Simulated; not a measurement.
Take HfSi2 in the fluorite structure (space group Fm-3m, No. 225; a = 6.182 Å; a hypothetical phase, not in the database extracts checked; relaxed with 0.1 eV smearing) as the base. Axes: x, y, z lie along the cube axes.

Method: PBEsol, PAW, cutoff 420 eV, scalar-relativistic without spin-orbit coupling.

The change: every lattice vector is stretched by 2.55 %, atoms relaxed at fixed cell.

Question: Predict the stress tensor and what it implies for the stiffness.

Answer: Stress of the strained cell less that of the base (GPa, compression positive):
```
   -5.9     0.0     0.0
    0.0    -5.9     0.0
    0.0     0.0    -5.9
```

Then B = −ΔP/(ΔV/V₀) with ΔV/V₀ = 0.0785 gives secant stiffness values (nonlinear terms included at this strain): B ≈ 76 GPa.

As a check, the harmonic strain energy −½ V₀ Δσ:ε is 28 meV/atom; the computed energy rise is 30 meV/atom.

No phonon test of stability was made. The final runs are not spin-polarised.
